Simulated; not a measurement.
An input (PBE, without spin-orbit coupling):

Input:
```yaml
crystal:
  lattice:
    - [0, 2.7541970859, 2.7541970859]
    - [2.7541970859, 0, 2.7541970859]
    - [2.7541970859, 2.7541970859, 0]
  atoms:
    - { symbol: Se, position: [0, 0, 0] }
    - { symbol: Mg, position: [0.5, 0.5, 0.5] }
basis: { ecutwfc: 420, ecutrho_ratio: 4, xc_grid: 2, fft_grid_basis: typed }
kpoints: { mp_grid: { grid: [10, 10, 10] } }
hamiltonian:
  xc: pbe
  dispersion: none
  pseudopotentials: { kind: paw }
scf: { occupations: { method: fermi_dirac, width: 0.05 } }
relax: { f_tol: 0.01, max_steps: 60, cell: { stress_tol: 0.02, p_target: 0.3 } }
output: { forces: true, stress: true }
checkpoint: { write: state.ck, write_every: 1000 }
```

**Question.** Which symmetry and how many k-points will the program report, and about how many plane waves at Γ?

**Answer.** Space group Fm-3m (ITA 225) with 48 operations, k-points 47 of 1000, and 869 plane waves at Γ.

Load acts through the strain it causes; cell and atoms are relaxed under it. No phonon test of stability was made. The input's cell is that of MgSe in the rock salt structure (space group Fm-3m, No. 225) relaxed without load, and the counts are for this starting cell. The run then relaxes it towards a pressure of 0.3 GPa.
